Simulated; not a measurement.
# Ge: Ge interstitial (started 2.35 Å from the nearest host atom), symmetric start

The reference is an 8-atom supercell of Ge in the diamond structure (space group Fd-3m, No. 227; a = 5.762 Å) at its relaxed geometry.

Perturbation: a neutral Ge interstitial (started 2.35 Å from the nearest host atom), symmetric start, atoms relaxed at fixed cell.

Level of theory: PBE (plane waves to 420 eV, PAW, no spin-orbit coupling), earlier PAW set. k-mesh 6×6×6 (Γ-centred); smearing 0.05 eV (Fermi–Dirac).

```yaml
final_site_of_the_added_atom: 10 Ge at 2.56–2.88 Å
```

Final structure:

```
Ge
1.0
   -5.76221     0.00000     0.00000
    0.00000     0.00000     5.76221
    0.00000     5.76221     0.00000
Ge
9
Cartesian
 -2.93340   2.82881   2.93340
 -0.05367   5.70854   2.93510
 -0.05367   2.82711   5.81589
 -2.93510   5.70854   5.81589
 -1.53061   4.23160   4.33950
 -4.33766   1.42456   4.33766
 -4.33950   4.23160   1.53061
 -1.53061   1.42272   1.53061
 -0.05260   5.70961   0.05260
```

Cost of the whole job for the changed cell (relaxation, final SCF and bands): about 6 core-minutes (a rough figure).

In so small a cell the defect repeats every few ångströms: this is an ordered compound, not a dilute defect. The defect started on the symmetric site and kept its symmetry, so it may sit on a saddle. The defect cell is not spin-polarised.

The program is an electronic-structure code.
